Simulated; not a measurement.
Cell and atoms of amorphous IGZO (In$_{10}$Ga$_{10}$Zn$_{10}$O$_{40}$):

```
CELL_PARAMETERS angstrom
      9.18479     0.04023    -0.23287
      0.04023     9.48942    -0.19622
     -0.23287    -0.19622    10.30560
ATOMIC_POSITIONS crystal
  In 0.91071 0.16800 0.93110
  In 0.25236 0.35844 0.37875
  In 0.68789 0.72213 0.56064
  In 0.21677 0.14598 0.70721
  In 0.88779 0.54884 0.06716
  In 0.51649 0.85029 0.12480
  In 0.19997 0.34825 0.00552
  In 0.48782 0.24382 0.17284
  In 0.97315 0.59745 0.37072
  In 0.75199 0.87194 0.86330
  Ga 0.38372 0.78206 0.80375
  Ga 0.47899 0.45069 0.68150
  Ga 0.25258 0.00110 0.04011
  Ga 0.34548 0.67758 0.48088
  Ga 0.58149 0.54569 0.28221
  Ga 0.82107 0.49465 0.77186
  Ga 0.52465 0.53069 0.96832
  Ga 0.68003 0.07165 0.36251
  Ga 0.89290 0.91000 0.18571
  Ga 0.07398 0.82676 0.59623
  Zn 0.00531 0.07805 0.47169
  Zn 0.09073 0.71626 0.89722
  Zn 0.29061 0.00164 0.37640
  Zn 0.49630 0.97196 0.60752
  Zn 0.15861 0.50632 0.68878
  Zn 0.71031 0.16787 0.68261
  Zn 0.90959 0.25520 0.23955
  Zn 0.49975 0.16424 0.87897
  Zn 0.20250 0.69865 0.17600
  Zn 0.89831 0.33791 0.54504
  O  0.45621 0.76233 0.63214
  O  0.53379 0.68659 0.40243
  O  0.70226 0.19367 0.22873
  O  0.90648 0.76321 0.49400
  O  0.48453 0.38929 0.33271
  O  0.19672 0.34557 0.79227
  O  0.17041 0.71693 0.71896
  O  0.21348 0.16738 0.48917
  O  0.49102 0.62329 0.13061
  O  0.88529 0.67313 0.86659
  O  0.70217 0.90071 0.24878
  O  0.71563 0.47536 0.93784
  O  0.45281 0.05625 0.04972
  O  0.21207 0.58804 0.33884
  O  0.44371 0.34645 0.99591
  O  0.79485 0.15936 0.50405
  O  0.03663 0.01202 0.65075
  O  0.70368 0.09706 0.86822
  O  0.97681 0.72892 0.19462
  O  0.14659 0.12595 0.93823
  O  0.50302 0.03233 0.43063
  O  0.96220 0.32836 0.07070
  O  0.26231 0.82481 0.94975
  O  0.71018 0.91379 0.66401
  O  0.29094 0.89621 0.19968
  O  0.38550 0.00554 0.76377
  O  0.87329 0.29675 0.75847
  O  0.32499 0.49089 0.55825
  O  0.51192 0.26142 0.70437
  O  0.41172 0.56940 0.82053
  O  0.21890 0.83907 0.47362
  O  0.56251 0.78717 0.92870
  O  0.95353 0.51514 0.62361
  O  0.90958 0.95016 0.01035
  O  0.66431 0.52488 0.64783
  O  0.77927 0.52703 0.25250
  O  0.97764 0.05510 0.28691
  O  0.12817 0.56294 0.03067
  O  0.25567 0.24541 0.19242
  O  0.00855 0.37271 0.38214
```

Methods: PBE, scalar-relativistic without spin-orbit coupling; r2SCAN, scalar-relativistic without spin-orbit coupling; HSE06, scalar-relativistic without spin-orbit coupling. Neutral PBE cell, which sets geometry, pressure and energy: sampling: a 2×2×2 Γ-centred mesh; Fermi-Dirac width 0.02 eV; no spin polarisation. Exact exchange is cut at the faces of this 9 Å cell, which leaves hybrid gaps a finite-size error.

The cell was made by melting and quenching with the CHGNet potential and then relaxed with DFT. O atoms were pushed apart during the dynamics, to hinder bonds among them. The hot cell started wider than the set density and was brought back towards it in steps. It is the lowest in DFT energy of 2 quenches. It is a model cell: composition and starting density were chosen by hand, and all elements were melted together. No dispersion term was used. The quench was far faster than any real one, so the model tends to hold more defects than a real film. One small periodic cell is one sample of the glass; other quenches scatter about these values. Volume and shape were free in the relaxation.

### Question
Give the pressure, the energy against reference phases and the spacing of the highest filled and lowest empty levels.

### Answer

```json
{
 "Pressure on a 2×2×2 Γ-centred mesh": "0.14 GPa",
 "Largest force and stress component on that mesh (the relaxation ran on the zone centre alone)": "0.08 eV/Å and 0.1 GPa",
 "Energy relative to spinel ZnGa2O4 + bixbyite In2O3 + wurtzite ZnO (lowest mix at this level among the phases computed, not always the ambient ones)": "0.169 eV/atom",
 "Level gap on a 2×2×2 Γ-centred mesh (PBE)": "0.63 eV",
 "Level gap at the zone centre (PBE)": "0.64 eV",
 "Level gap at the zone centre (r2SCAN)": "1.09 eV",
 "Level gap at the zone centre (HSE06)": "2.17 eV",
 "Distance between the nearest levels spread over more than a fifth of the atoms or a third of the atoms of their main element (six at least) (PBE, zone centre)": "0.89 eV"
}
```

### Question
At PBE and the zone centre, how localised are the states just below and above the Fermi level (participation number: the atoms over which a state spreads)?

### Answer
The highest filled state is spread over 7.1 atoms' worth, largest on O57, with weights by element (charge in smoothed Voronoi cells) O 0.88, Zn 0.09, In 0.02. The lowest empty state is spread over 64.8 atoms' worth, largest on In6, with weights by element (charge in smoothed Voronoi cells) O 0.51, In 0.21, Zn 0.15.

At PBE the levels at the filled edge of the gap are localised (band-tail or defect states).

Bonds are counted up to In-In 3.12 Å, In-Ga 2.90 Å, In-Zn 2.90 Å, In-O 2.60 Å, Ga-Ga 2.68 Å, Ga-Zn 2.68 Å, Ga-O 2.34 Å, Zn-Zn 2.68 Å, Zn-O 2.52 Å, O-O 1.58 Å. Two cations that share two anions don't count as bonded, nor two that share one unless they lie closer than In-In 3.04 Å, In-Ga 2.82 Å, In-Zn 2.82 Å, Ga-Ga 2.61 Å, Ga-Zn 2.61 Å, Zn-Zn 2.61 Å.

Added carriers, by PBE, scalar-relativistic without spin-orbit coupling on the zone centre alone. Charged cells keep the cell fixed and stand in a uniform background, with no image correction, at a width of 0.01 eV; where the count is odd the moment is locked at 1 μB, unless the neutral cell bore moments. Each starts from the undistorted neutral geometry alone. PBE's self-interaction favours spread-out carriers, so it can miss traps that a hybrid finds.

### Question
What happens at PBE when the cell takes an extra electron and the atoms relax?

### Answer
Relaxation lowers the charged cell by 0.01 eV. The largest moves are O34 0.02 Å, O41 0.02 Å, O39 0.02 Å, In3 0.01 Å. The level that holds the added charge spreads over 64.7 atoms' worth, most on In6 (weight 0.02): a carrier spread over the cell. No bond crosses its cut-off with a change of over 0.15 Å (metal-metal contacts aside). Made neutral again at that geometry, the cell lies +0.01 eV from the neutral start.

### Question
What happens at PBE when the cell takes a hole and the atoms relax?

### Answer
Relaxation lowers the charged cell by 0.20 eV. The largest moves are O63 0.29 Å, O34 0.25 Å, Zn25 0.13 Å, In9 0.12 Å. The level that was emptied spreads over 4.7 atoms' worth, most on O57 (weight 0.34): a localised (trapped) carrier, which neighbours of that atom can share. No bond crosses its cut-off with a change of over 0.15 Å (metal-metal contacts aside). Made neutral again at that geometry, the cell lies +0.43 eV from the neutral start (a closed shell was imposed there, with levels 0.10 eV apart, so this is an upper bound).
